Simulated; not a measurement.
## SiH3 on the (0001) surface of wurtzite GaN (2x2 with 3 H on 4 top atoms; a constructed slab, bottom: 3 H on 4 bottom sites), one in a cell of 36 Å², started at the site 'hollow H'

Host crystal: wurtzite GaN, with a band gap (PBE, scalar-relativistic without spin-orbit coupling).

These are r2SCAN, at the PBE geometry and the start's symmetry (plane waves to 500 eV, PAW) values and carry that method's errors.

Model: 50-atom slab, 13.9 Å thick at the start with caps and adatoms under the adsorbate (thin: gaps and levels are the slab's own), 4x4x1 mesh, Fermi-Dirac 0.01 eV, dipole correction, single point; no symmetry held, on the structure that PBE left; spin-polarised, ending with about 1.0 μB a cell; orders that need a larger cell were not tried, no spin-orbit, no U, no dispersion correction. The program's check for a lower electronic state was not made. At the end no host atom lies within bonding distance. In D3-corrected PBE it is, or lies within 0.03 eV of, the lowest of the starts that converged.

| Quantity | Value |
|---|---|
| energy of the end state, in which the adsorbate took H from the surface, giving H4Si, against SiH4(g) − ½ H2(g) at the same level | 0.85 eV |
| gap of the slab on its k-mesh | 0.50 eV |
| highest filled level below the top vacuum level | 3.90 eV |
| change of the step from the bottom to the top vacuum level, against the clean slab | -1.43 eV |
| height of the binding atom over the mean of the host atoms within 0.3 Å of the top one | 1.610 Å |
| magnetic moment of the cell | 1.00 μB |
| caution | the clean host was not checked against rearrangement in a larger or rattled cell |

A negative adsorption energy means that the adsorbate is more stable on the surface than in its reference.
